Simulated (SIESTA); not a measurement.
## Short convergence ladders for a (001) slab of NaBr (cut from a parent of space group no. 225; 8 atoms in the cell)

```xyz
8
Lattice="4.2003 0.0000 0.0000 -4.2003 4.2003 0.0000 0.0000 0.0000 22.9102" Properties=species:S:1:pos:R:3 pbc="T T T"
Br    -2.1002     2.1002     9.9700
Br     0.0000     0.0000     7.0000
Br    -2.1002     2.1002    15.9102
Br     0.0000     0.0000    12.9401
Na     0.0000     0.0000     9.9700
Na    -2.1002     2.1002     7.0000
Na     0.0000     0.0000    15.9102
Na    -2.1002     2.1002    12.9401
```

Base method: GGA PBE, numerical atomic orbitals TZP, PseudoDojo PBE standard norm-conserving potentials (rewritten from UPF to PSML) run with SIESTA.

Base settings: XC.functional = GGA; XC.authors = PBE; potentials = PseudoDojo PBE standard; PAO.BasisSize = TZP; PAO.EnergyShift = 0.01 Ry; MeshCutoff = 350 Ry; kgrid.MonkhorstPack = 4 4 1; OccupationFunction = FD; ElectronicTemperature = 20 meV; MaxSCFIterations = 150.

Core times come from one kind of shared machine, to one figure; runs under 30 s give none.

**The k-point mesh**

Only quantities that move along the ladder and can be compared are tabulated.

| kgrid.MonkhorstPack | free energy less the last step's (meV/atom) | largest difference of a force vector from the last step's (eV/Å) | gap on the mesh (eV) |
|---|---|---|---|
| 2 2 1 | 64.06 | 0.044 | 4.224 |
| 3 3 1 | 4.49 | 0.009 | 4.268 |
| 4 4 1 | 0.20 | 0.003 | 4.276 |
| 5 5 1 | -0.10 | 0.000 | 4.277 |
| 6 6 1 | -0.03 | 0.000 | 4.278 |
| 7 7 1 | -0.02 | 0.000 | 4.278 |
| 8 8 1 | 0.00 | 0.000 | 4.278 |
| 9 9 1 | 0.00 | 0.000 | 4.278 |
| 11 11 1 | 0.00 | 0.000 | 4.278 |
| 13 13 1 | 0.00 | 0.000 | 4.278 |
| 15 15 1 | 0.00 | 0.000 | 4.278 |
| 18 18 1 | 0.00 | 0.000 | 4.278 |
| 21 21 1 | 0.00 | 0.000 | 4.278 |

Coarsest kgrid.MonkhorstPack that holds the forces within 0.01 eV/Å of the last step, with all finer ones: 3 3 1; the step before is off by 0.044 eV/Å.

Coarsest kgrid.MonkhorstPack that holds the free energy within 2 meV/atom of the last step, with all finer ones: 4 4 1; the step before is off by 4.5 meV/atom.

**The depth of the slab**

On a (001) slab of NaBr (cut from a parent of space group no. 225; 4 atoms in the cell), and deeper slabs.

The mesh stays at the base's, so the ladder's end is converged at best in this setting alone.

Only quantities that move along the ladder and can be compared are tabulated; forces are left out, as grid noise moves with the cell.

```csv
atoms,gap on the mesh (eV),core time / last (rough)
4,4.375,–
8,4.276,0.5
12,4.249,0.8
16,4.241,0.8
20,4.239,1
```

Smallest size that holds the gap on the mesh within 0.02 eV of the last step, with all finer ones: 12; the step before is off by 0.037 eV.

On the base run: the starting cell has typed, rounded lattice constants, without a prior relaxation at this level. The slab is cut from that crystal, and its faces are unrelaxed. Its lattice was rescaled by up to half a per cent. Spin polarisation is off, which suits this closed-shell ionic crystal and its non-polar faces; a gap of a slab can lie between surface states. Values carry the incompleteness of an atom-centred basis.
